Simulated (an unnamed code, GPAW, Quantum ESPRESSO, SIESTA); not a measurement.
**One structure in several programs: Zn (P6_3/mmc, 2 atoms in the cell)**

Self-consistent single point.

```
CELL_PARAMETERS angstrom
      1.33000    -2.30363     0.00000
      1.33000     2.30363     0.00000
      0.00000     0.00000     4.95000
ATOMIC_POSITIONS crystal
  Zn 0.33333 0.66667 0.25000
  Zn 0.66667 0.33333 0.75000
```

All programs got the same cell, k-point mesh and kind of occupations (in the unnamed code's words: kpoints.mp_grid.grid = 14 14 7; scf.occupations.method = fermi_dirac; scf.occupations.width = 0.05 eV); potentials, basis and cutoffs are each program's usual ones.

| code | model | pressure (GPa) | k-points | cutoff |
|---|---|---|---|---|
| unnamed code | PBE, default PAW files | -0.17 | 96 | default |
| SIESTA | GGA PBE, numerical atomic orbitals TZP, PseudoDojo PBE standard norm-conserving potentials (rewritten from UPF to PSML) | -18.01 | 700 | grid 300 Ry |
| GPAW | PBE, GPAW PAW datasets PBE (gpaw-data 1.0.1) | -0.33 | 96 | 800 eV |
| Quantum ESPRESSO | PBE, PSlibrary PAW (PBE) pseudopotentials | -2.27 | 96 | 50 Ry |

The spread over the programs that give each value: pressure within 17.84 GPa.

The starting cell has typed, rounded lattice constants, without a prior relaxation at this level.

### Question
Why do the programs differ, and what cannot be compared?

### Answer
Differences of this kind can come from the potentials, where these differ, and from what each basis and cutoff leave unconverged. The valence holds different numbers of electrons (unnamed code 24, SIESTA 40, GPAW 24, Quantum ESPRESSO 24). The zero of total energies and Fermi levels follows the potentials and each program's conventions, so they are not compared here. SIESTA uses small atom-centred bases, whose incompleteness enters pressures, forces and empty levels differently from a plane-wave cutoff. The unnamed code's pressure is given at a fixed set of plane waves, as the other plane-wave codes print theirs; with its correction for the finite basis it is -0.07 GPa. The programs reduce the same mesh by symmetry to different extents, which changes the work and not the result. In the pressure, SIESTA (by 17.68) and Quantum ESPRESSO (by 1.94) lie more than 1 GPa from the median of the plane-wave programs.

Left out of this page: ABINIT and FLEUR (with a known weakness of the program); Elk (not drawn, or without a comparable value).

Keys are those of the unnamed code.
